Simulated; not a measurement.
Cell of rock-salt MgO (0 0 1) on zinc-blende InP (0 0 1) (film strained to the substrate, faces as cut), relaxed at this level with a, b, gamma of the cell held:

```
CELL_PARAMETERS angstrom
      4.21426     0.00038    -0.02815
      0.00048     4.21236     0.12970
      0.50072     3.03807    30.78167
ATOMIC_POSITIONS crystal
  In 0.04030 0.86086 0.17642
  In 0.57001 0.45851 0.07836
  In 0.02977 0.67019 0.37041
  In 0.53690 0.26587 0.27344
  In 0.52235 0.07413 0.46795
  P  0.05806 0.40873 0.12652
  P  0.36860 0.99968 0.03533
  P  0.03366 0.21777 0.32072
  P  0.53755 0.81326 0.22377
  P  0.01904 0.01813 0.51499
  P  0.52651 0.62172 0.41757
  Mg 0.51079 0.83898 0.68018
  Mg 0.01086 0.33898 0.68029
  Mg 0.01589 0.91199 0.60473
  Mg 0.51551 0.40441 0.61189
  Mg 0.50147 0.70175 0.82314
  Mg 0.00129 0.20175 0.82318
  Mg 0.00613 0.77016 0.75186
  Mg 0.50607 0.27030 0.75164
  Mg 0.49267 0.56397 0.96715
  Mg 0.98878 0.06235 0.96897
  Mg 0.99653 0.63105 0.89701
  Mg 0.49624 0.13547 0.89242
  O  0.01045 0.83371 0.68575
  O  0.51056 0.33479 0.68459
  O  0.51531 0.90321 0.61320
  O  0.01545 0.40408 0.61348
  O  0.00112 0.69654 0.82863
  O  0.50102 0.19772 0.82735
  O  0.50584 0.76558 0.75660
  O  0.00574 0.26560 0.75661
  O  0.99248 0.56454 0.96666
  O  0.50337 0.05371 0.97767
  O  0.49634 0.62824 0.89996
  O  0.99587 0.12790 0.90031
```

All values below come from PBE (plane waves to 420 eV, PAW). Spin–orbit coupling is left out; the runs are not spin-polarised. Its k-point mesh 6×6×1, Fermi–Dirac width 0.05 eV.

**Question.** Give the plane-averaged electrostatic potential energy of an electron along the normal (the smooth PAW potential), about its mean over the cell.

**Answer.** 
```
z (Å) | V (eV)
    0.000 | ####################### 3.64
    0.568 | ##################### 2.40
    0.994 | ################# -0.37
    1.562 | ################## 0.19
    2.130 | ################# -0.57
    2.556 | ################# -0.57
    3.124 | #################### 1.68
    3.693 | ################# -0.21
    4.119 | ################## 0.12
    4.687 | ##################### 2.22
    5.113 | ################## 0.29
    5.681 | ################## 0.14
    6.249 | #################### 1.80
    6.675 | ################# 0.00
    7.243 | ################### 1.16
    7.811 | #################### 1.84
    8.237 | ################## 0.16
    8.805 | ################### 0.97
    9.373 | #################### 1.59
    9.799 | ################# 0.03
   10.367 | ##################### 2.40
   10.936 | ################### 1.41
   11.362 | ################## 0.33
   11.930 | #################### 1.92
   12.356 | #################### 1.82
   12.924 | ################## 0.54
   13.492 | ###################### 3.42
   13.918 | #################### 1.93
   14.486 | ################### 0.91
   15.054 | ##################### 2.75
   15.480 | #################### 1.57
   16.048 | ##################### 2.21
   16.616 | ############################# 7.70
   17.042 | ############################## 8.71
   17.610 | ############################ 7.16
   18.179 | ################## 0.38
   18.605 | ### -9.91
   19.173 | ############## -2.58
   19.599 | ######################### 5.48
   20.167 | ####################### 4.03
   20.735 | #### -9.51
   21.161 | ##### -8.58
   21.729 | ######################## 4.49
   22.297 | ####################### 4.12
   22.723 | ########### -4.79
   23.291 | ## -10.35
   23.859 | ###################### 3.24
   24.285 | ######################## 4.71
   24.853 | ############ -3.45
   25.422 |  -11.76
   25.848 | ############### -1.58
   26.416 | ######################## 4.31
   26.842 | ################### 1.23
   27.410 |  -12.06
   27.978 | ############ -3.87
   28.404 | ####################### 3.84
   28.972 | #################### 2.09
   29.540 | # -11.03
   29.966 | ## -10.37
   30.534 | ##################### 2.16
```
